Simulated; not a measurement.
Structures of equal composition on the (113) surface of silicon: 1 pair of surface atoms bonded, one Cl, on a paired Si at depth 0.0 Å; 1 pair of surface atoms bonded, one Cl, on a one-bond Si at depth 0.4 Å. The cell is 2x1, and the bonded pair, the Cl and any moment given are counted per 2x1 cell. The slabs share one bottom face, and each structure is named by its start. These are constructed structures in small cells; real faces may alloy, dewet or reconstruct in larger ones, and not all known structures of the face are among them. Slabs of about 17 Å, Fermi-Dirac smearing of 0.025 eV. Bottom of the slabs: built like the top, H on every dangling bond, free. Relaxed from the named starts with such symmetry as they have, on meshes of like density; energies extrapolated to zero smearing; spin only where a row says so; no spin-orbit coupling, no U. Brackets mark spin-polarised runs, whose order is one that fits the cell. Where a second, spin-polarised start was run, the lower counts.

These are PBE (plane waves to 420 eV, PAW) values and carry that method's errors.

Order them by energy per 1x1 cell (lowest first) at the level PBE.

1 pair of surface atoms bonded, one Cl, on a paired Si at depth 0.0 Å (0.000 eV [spin, 1.0 μB a cell], gap 0.35 eV on the mesh), 1 pair of surface atoms bonded, one Cl, on a one-bond Si at depth 0.4 Å (0.028 eV [spin, 1.0 μB a cell], gap 0.24 eV on the mesh)
